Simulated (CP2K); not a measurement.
## CP2K run on CuCl (F-43m, 2 atoms in the cell): self-consistent single point

Method of the run: PBEsol, GPW, DZVP-MOLOPT-SR-GTH basis, GTH-PBE potentials (GTH_POTENTIALS) in CP2K.

This input was run:

```
&GLOBAL
  PROJECT scf
  RUN_TYPE ENERGY_FORCE
  PRINT_LEVEL MEDIUM
&END GLOBAL
&FORCE_EVAL
  METHOD Quickstep
  STRESS_TENSOR ANALYTICAL
  &DFT
    BASIS_SET_FILE_NAME BASIS_MOLOPT
    POTENTIAL_FILE_NAME GTH_POTENTIALS
    &QS
      METHOD GPW
      EPS_DEFAULT 1E-10
    &END QS
    &MGRID
      CUTOFF 600
      REL_CUTOFF 40
      NGRIDS 5
    &END MGRID
    &SCF
      SCF_GUESS ATOMIC
      EPS_SCF 1E-6
      MAX_SCF 100
      ADDED_MOS 4
      &DIAGONALIZATION
        ALGORITHM STANDARD
      &END DIAGONALIZATION
      &MIXING
        METHOD BROYDEN_MIXING
        ALPHA 0.4
        NBUFFER 10
      &END MIXING
      &SMEAR ON
        METHOD FERMI_DIRAC
        ELECTRONIC_TEMPERATURE [K] 232.09
      &END SMEAR
    &END SCF
    &KPOINTS
      SCHEME MONKHORST-PACK 4 4 4
      GAMMA_CENTERED T
    &END KPOINTS
    &XC
      &XC_FUNCTIONAL
        &PBE
          PARAMETRIZATION PBESOL
        &END PBE
      &END XC_FUNCTIONAL
    &END XC
    &PRINT
      &MO
        EIGENVALUES T
        OCCUPATION_NUMBERS T
        NDIGITS 8
        FILENAME mo
        &EACH
          QS_SCF 0
        &END EACH
        ADD_LAST NUMERIC
      &END MO
      &MULLIKEN ON
      &END MULLIKEN
    &END PRINT
  &END DFT
  &SUBSYS
    &CELL
      A 3.83692400 0.00000000 0.00000000
      B 1.91846200 3.32287400 0.00000000
      C 1.91846200 1.10762500 3.13283500
      PERIODIC XYZ
    &END CELL
    &COORD
      SCALED
      Cu       0.00000000     0.00000000     0.00000000
      Cl       0.25000000     0.25000000     0.25000000
    &END COORD
    &KIND Cu
      BASIS_SET DZVP-MOLOPT-SR-GTH-q11
      POTENTIAL GTH-PBE-q11
    &END KIND
    &KIND Cl
      BASIS_SET DZVP-MOLOPT-SR-GTH-q7
      POTENTIAL GTH-PBE-q7
    &END KIND
  &END SUBSYS
  &PRINT
    &FORCES ON
    &END FORCES
    &STRESS_TENSOR ON
    &END STRESS_TENSOR
  &END PRINT
&END FORCE_EVAL
```

Output, abridged:

```
 GLOBAL| Method name                                                        CP2K
 GLOBAL| Project name                                                        scf
 GLOBAL| Run type                                                   ENERGY_FORCE

 CELL| Volume [angstrom^3]:                                            39.942440
 CELL| Vector a [angstrom]:       3.837     0.000     0.000   |a| =     3.836924
 CELL| Vector b [angstrom]:       1.918     3.323     0.000   |b| =     3.836924
 CELL| Vector c [angstrom]:       1.918     1.108     3.133   |c| =     3.836924
 CELL| Angle (b,c), alpha [degree]:                                    59.999993
 CELL| Angle (a,c), beta  [degree]:                                    59.999999
 CELL| Angle (a,b), gamma [degree]:                                    60.000003
 CELL| Numerically orthorhombic:                                              NO
 CELL| Periodicity                                                           XYZ

 DFT| Spin restricted Kohn-Sham (RKS) calculation                            RKS
 DFT| Multiplicity                                                             1
 DFT| Number of spin states                                                    1
 DFT| Charge                                                                   0
 DFT| XC density smoothing                                                  NONE
 DFT| XC derivatives                                                          PW

 QS| Method:                                                                 GPW
 QS| Density plane wave grid type                        NON-SPHERICAL FULLSPACE
 QS| Number of grid levels:                                                    5
 QS| Density cutoff [a.u.]:                                                300.0
 QS| Multi grid cutoff [a.u.]: 1) grid level                               300.0
   [... lines left out ...]
 BRILLOUIN| Wavefunction type                                            COMPLEX
 BRILLOUIN| List of Kpoints [2 Pi/Bohr]                                       36
 BRILLOUIN| Number           Weight            X              Y              Z
 BRILLOUIN|     1           0.03125       -0.25000       -0.25000       -0.25000
 BRILLOUIN|     2           0.03125       -0.25000       -0.25000        0.00000
 BRILLOUIN|     3           0.03125       -0.25000       -0.25000        0.25000
   [... 33 lines left out ...]
 *******************************************************************************

 Extrapolation method: initial_guess

 Re-scaling the density matrix to get the right number of electrons
                  # Electrons              Trace(P)               Scaling factor
                           18                18.000                        1.000

 Number of electrons:                                                         18
 Number of occupied orbitals:                                                  9
 Number of molecular orbitals:                                                13

 Number of orbital functions:                                                 38
 Number of independent orbital functions:                                     38
 SCF WAVEFUNCTION OPTIMIZATION

  Step     Update method      Time    Convergence         Total energy    Change
     1 NoMix/Diag. 0.40E+00      -     2.00527776       -63.0040998073 -6.30E+01
     2 Broy./Diag. 0.40E+00      -     0.13969439       -63.3684914528 -3.64E-01
     3 Broy./Diag. 0.40E+00      -     0.04312053       -62.6975369307  6.71E-01
     4 Broy./Diag. 0.40E+00      -     0.01241647       -62.9373046768 -2.40E-01
     5 Broy./Diag. 0.40E+00      -     0.00709082       -62.9927631344 -5.55E-02
     6 Broy./Diag. 0.40E+00      -     0.00139687       -62.9528193579  3.99E-02
     7 Broy./Diag. 0.40E+00      -     0.00017516       -62.9592074116 -6.39E-03
     8 Broy./Diag. 0.40E+00      -     0.00003436       -62.9602294320 -1.02E-03
     9 Broy./Diag. 0.40E+00      -     0.00000148       -62.9604601025 -2.31E-04
    10 Broy./Diag. 0.40E+00      -     0.00000352       -62.9604860801 -2.60E-05
    11 Broy./Diag. 0.40E+00      -     0.00000003       -62.9605063119 -2.02E-05
  *** SCF run converged in    11 steps ***

  Electronic density on regular grids:        -17.9999999827        0.0000000173
  Core density on regular grids:               17.9999999981       -0.0000000019
  Total charge density on r-space grids:        0.0000000154
  Total charge density g-space grids:           0.0000000154

  Overlap energy of the core charge distribution:               0.00000000238680
  Self energy of the core charge distribution:                -98.11654101366642
  Core Hamiltonian energy:                                     29.64580417887611
  Hartree energy:                                              16.05484830198143
  Exchange-correlation energy:                                -10.54461726786303
  Electronic entropic energy:                                  -0.00000051361627
  Fermi energy:                                                 0.13218639610248

  Total energy:                                               -62.96050631189942
  Total energy (extrapolated to T->0):                        -62.96050605509129

                     Mulliken Population Analysis

 #  Atom  Element  Kind  Atomic population                           Net charge
       1     Cu       1         10.893718                              0.106282
       2     Cl       2          7.106282                             -0.106282
 # Total charge                             18.000000                 -0.000000

 ENERGY| Total FORCE_EVAL ( QS ) energy [hartree]            -62.960506531688566

 FORCES| Atomic forces [hartree/bohr]
 FORCES|   Atom     x               y               z               |f|
 FORCES|      1 -7.50768940E-09  5.57877894E-08 -4.55523924E-07   4.58988767E-07
 FORCES|      2  3.59808498E-09 -5.80698693E-08  4.54570167E-07   4.58278400E-07
 FORCES| Sum    -3.90960442E-09 -2.28207989E-09 -9.53757044E-10
 FORCES| Total atomic force                                       4.62628878E-09

 STRESS| Analytical stress tensor [bar]
 STRESS|                        x                   y                   z
 STRESS|      x       -2.75311749535E+04   6.22578140910E-01   4.40228453395E-01
 STRESS|      y        6.22578140910E-01  -2.75354239558E+04   2.62986793653E-01
 STRESS|      z        4.40228453395E-01   2.62986793653E-01  -2.75328615679E+04
 STRESS| 1/3 Trace                                            -2.75331534924E+04
```

The run converged in 11 iterations.

The starting cell has typed, rounded lattice constants, without a prior relaxation at this level. Its lattice was rescaled by up to half a per cent. Spin polarisation is off, so a magnetic state, if there is one, cannot be reached. Values carry the incompleteness of an atom-centred basis. The potentials were made for another functional than the one used.
